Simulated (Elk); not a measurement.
# Several settings converged on Ge (Imma, 2 atoms in the cell)

```yaml
crystal:
  lattice:
    - [-2.50838, 2.66412, 1.44413]
    - [2.50838, -2.66412, 1.44413]
    - [2.50838, 2.66412, -1.44413]
  atoms:
    - { symbol: Ge, position: [0.20325, 0.95325, 0.25000] }
    - { symbol: Ge, position: [0.81406, 0.06406, 0.75000] }
```

Base method: PBE, all-electron FP-LAPW, Elk's shipped species files, APW+lo basis with extra local orbitals (Elk 10.2.4).

Base settings: xctype = 20; rgkmax = 7.5; stype = 3; swidth = 0.00367493 Ha; ngridk = 6 6 6; gmaxvr = 16 1/bohr; nxlo = 2; lorbcnd = true; rmtscf = 0.99; lmaxi = 2.

**The k-point mesh at a smearing width of 0.02 eV**

In this ladder: swidth = 0.000734986 Ha.

Only quantities that move along the ladder and can be compared are tabulated.

```tsv
ngridk	free energy less the last step's (meV/atom)
5 5 5	21.41
6 6 6	-3.92
7 7 7	-14.31
8 8 8	-1.03
10 10 10	4.02
12 12 12	-0.80
14 14 14	0.83
17 17 17	0.00
```

Coarsest ngridk that holds the free energy within 5 meV/atom of the last step, with all finer ones: 8 8 8; the step before is off by 14 meV/atom.

**The k-point mesh at a smearing width of 0.3 eV**

In this ladder: swidth = 0.0110248 Ha.

Only quantities that move along the ladder and can be compared are tabulated.

```csv
ngridk,free energy less the last step's (meV/atom)
5 5 5,8.60
6 6 6,-0.12
7 7 7,-10.50
8 8 8,-2.26
12 12 12,-0.48
14 14 14,-0.10
17 17 17,0.00
```

Coarsest ngridk that holds the free energy within 2 meV/atom of the last step, with all finer ones: 12 12 12; the step before is off by 2.3 meV/atom.

**The width of Gaussian smearing**

In this ladder: stype = 0; ngridk = 10 10 10.

Narrow widths need finer meshes than wide ones, so the last steps can hold mesh noise.

Only quantities that move along the ladder and can be compared are tabulated; pressure and forces are left out, as mesh noise rules them at narrow widths.

```tsv
swidth	total energy (no entropy term) less the last step's (meV/atom)
0.0367493 Ha	110.24
0.0183747 Ha	25.77
0.0110248 Ha	9.13
0.00734986 Ha	3.94
0.00367493 Ha	0.92
0.00183747 Ha	0.00
```

Widest swidth that holds the total energy (no entropy term) within 2 meV/atom of the last step, with all finer ones: 0.00367493 Ha; the step before is off by 3.9 meV/atom.

On the base run: the starting cell comes from a database of computed structures (which also holds hypothetical and non-ambient phases and stackings), without a prior relaxation at this level. Its lattice was rescaled by up to half a per cent. One atom was moved a little off its site on purpose. Values depend on the basis (sphere radii, cutoffs, local orbitals), which need not be converged. Without a gap this mesh is coarse (it stands for a supercell whose shortest vector is 17 Å).

Left out of this page: 2 runs of the series outside the window shown, repeating another row's setting, or not comparable.
